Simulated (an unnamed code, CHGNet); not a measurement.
**Mg (hcp), pyramidal I {10-11} plane, cut in the gap of 2.04 Å, slip along 1/3<11-20>**

One fault in a tilted periodic cell of 12 layers (14.657 Å high, held); atoms relax along the normal alone, which with the held height raises the peaks somewhat. Slip vector 3.196 Å long. Levels: PBE (unnamed code, plane waves, PAW) and the machine-learned potential CHGNet 0.3.0.

Spin-orbit coupling is left out. By symmetry the curve is the same on both sides of 0.5; the PBE values differ there by a few mJ/m², which is numerical scatter and not a real asymmetry.

```tsv
fraction of slip	CHGNet γ (mJ/m²)	PBE γ (mJ/m²)
0.000	0	0
0.083	16	30
0.167	52	104
0.250	99	(withheld)
0.333	137	(withheld)
0.417	158	309
0.500	165	324
0.583	158	306
0.667	137	(withheld)
0.750	99	(withheld)
0.833	52	98
0.917	16	24
```

Q: Complete the blanks.

A: 
- 0.250, PBE γ (mJ/m²): 189
- 0.333, PBE γ (mJ/m²): 262
- 0.667, PBE γ (mJ/m²): 257
- 0.750, PBE γ (mJ/m²): 183

At the PBE peak CHGNet gives 51 % of the PBE energy.
